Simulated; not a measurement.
Input and output of a self-consistent single point for the (110) slab of Zn (cut from a parent of space group no. 194; 10 atoms in the cell) (unnamed code).

Method: PBE, norm-conserving files (source: dft) (plane waves; the unnamed code).

```
Zn
1.0
    4.82833     0.00000     0.00000
    0.00000     4.48654     0.00000
    0.00000     0.00000    21.22870
Zn
10
Cartesian
  3.62125   3.40889   7.99999
  1.20708   0.41786   7.99999
  3.62125   1.16562   9.30711
  1.20708   2.66114   9.30711
  3.62125   3.40889  10.61431
  1.20708   0.41786  10.61431
  3.62125   1.16562  11.92151
  1.20708   2.66114  11.92151
  3.62125   3.40889  13.22871
  1.20708   0.41786  13.22871
```

Reference input (self-consistent single point, DFT, PBE, plane waves, PAW files): basis.ecutwfc = 420 eV; kpoints.mp_grid.grid = 5 5 1; hamiltonian.xc = pbe; hamiltonian.pseudopotentials = {kind: paw} (the program's default PAW files); scf.occupations.method = cold; scf.occupations.width = 0.1 eV. This run's input differs from it in these lines:

Unnamed-code input:
```diff
@@ -16,4 +16,2 @@
     - { symbol: Zn, position: [0.25000000, 0.09313700, 0.62315200] }
-basis:
-  ecutwfc: 420.0
 kpoints:
@@ -22,3 +20,3 @@
   xc: pbe
-  pseudopotentials: { kind: paw }
+  pseudopotentials: { kind: nc, source: dft }
 scf:
```

Output, abridged:

```
SCF iter   1: F=—  HF=-56873.532501 eV  |F-HF|=—  |Δ(HF+E_count)|=         —  Δρ=2.64e-2  dr2=3.35e0  ethr=1.58e-3  ⟨swp⟩=3.8  Hψ=6512  notcnv=0  defer=1
all-band conjugate gradients solve this SCF's bands
preconditioner: auto → LDOS
SCF iter   2: F=—  HF=-56872.700205 eV  |F-HF|=—  |Δ(HF+E_count)|=   8.32e-1  S|Δr|=    0.00e0  Δρ=1.88e-2  dr2=5.83e-1  ethr=1.58e-3  ⟨swp⟩=2.9  Hψ=2053  notcnv=0  defer=36
   [... lines left out ...]
SCF iter   6: F=—  HF=-56872.548008 eV  |F-HF|=—  |Δ(HF+E_count)|=   9.47e-6  S|Δr|=    0.00e0  Δρ=6.13e-5  dr2=1.07e-5  ethr=5.61e-8  ⟨swp⟩=3.0  Hψ=2107  notcnv=0  defer=120
SCF iter   7: F=—  HF=-56872.547780 eV  |F-HF|=—  |Δ(HF+E_count)|=   2.28e-4  S|Δr|=    0.00e0  Δρ=1.07e-5  dr2=2.98e-7  ethr=5.37e-9  ⟨swp⟩=3.0  Hψ=1695  notcnv=0  defer=120
SCF iter   8: F=-56872.547780 eV  HF=-56872.547780 eV  |F-HF|=2.06e-8  |Δ(HF+E_count)|=   1.61e-7  S|Δr|=    0.00e0  Δρ=1.72e-6  dr2=1.08e-8  ethr=5.00e-11  ⟨swp⟩=15.4  Hψ=5749  notcnv=0
SCF 1 converged in 8 iterations: F = -56872.547780 eV  dr2 = 1.08e-8
Stability not checked (fill_not_monotonic)
Free energy (F): -56872.547780 eV
Internal energy: -56872.546346 eV  (E = F + TS)
E sigma→0 (E₀):  -56872.547302 eV
Entropy (-TS):   -0.001434 eV (-0.143 meV/atom)
Fermi energy:    2.053347 eV
--- Forces (eV/Å), atoms counted from 1 ---
  atom   1  Zn    -0.00000000     0.26516254    -0.18361529
  atom   2  Zn     0.00000000    -0.26516254    -0.18361529
  atom   3  Zn    -0.00000000     0.21410254    -0.64604664
  atom   4  Zn    -0.00000000    -0.21410254    -0.64604664
   [... lines left out ...]
  atom  10  Zn     0.00000000    -0.26516254     0.18361529
--- Stress (GPa, compression-positive) ---
       -1.381762       0.000000       0.000000
        0.000000       0.664252       0.000000
        0.000000       0.000000       1.846041
  P = ⅓ Tr σ = 0.3762 GPa (3.762 kbar)
  The stress holds the Pulay correction. Without it, at fixed plane waves, as pw.x and ABINIT print it: P = 0.3747 GPa
```

The run converged in 8 iterations. Against the reference run the largest force moves little (0.679 to 0.681 eV/Å). The full log also holds: “WARN basis.ecutwfc = 1142.878222 eV, the default”.

The starting cell comes from a database of computed structures (which also holds hypothetical and non-ambient phases and stackings), without a prior relaxation at this level. The slab is cut from that crystal, and its faces are unrelaxed. Its lattice was rescaled in the plane by a random factor within 2.5 % of one.

Cost on one core of a shared machine: roughly 80 s.
